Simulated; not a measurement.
Consider the following.

```xyz
2
Lattice="4.0235 0.0000 0.0000 0.0000 4.0235 0.0000 0.0000 0.0000 4.0235" Properties=species:S:1:pos:R:3 pbc="T T T"
Rb     2.0117     2.0117     2.0117
Au     0.0000     0.0000     0.0000
```

Computed with PBEsol, rigid bands (plane waves, PAW, scalar-relativistic). How the cell was made: cell and atoms relaxed with PBEsol.

### Question
Is this a good metal at this level?

### Answer
No. No gap is resolved, and few carriers conduct, as in a semimetal or a zero-gap semiconductor. N(E_F) = 0.0105 states/eV a cell at 300 K and the Drude plasma energy along the best axis is 0.20 eV, against 9 to 13 eV for Cu, Ag and Al at such levels.

Spin-orbit coupling is left out; it can open or close a small gap.

Formula and space group known from diffraction (Crystallography Open Database), not checked to be the room-temperature form: RbAu (Pm-3m).
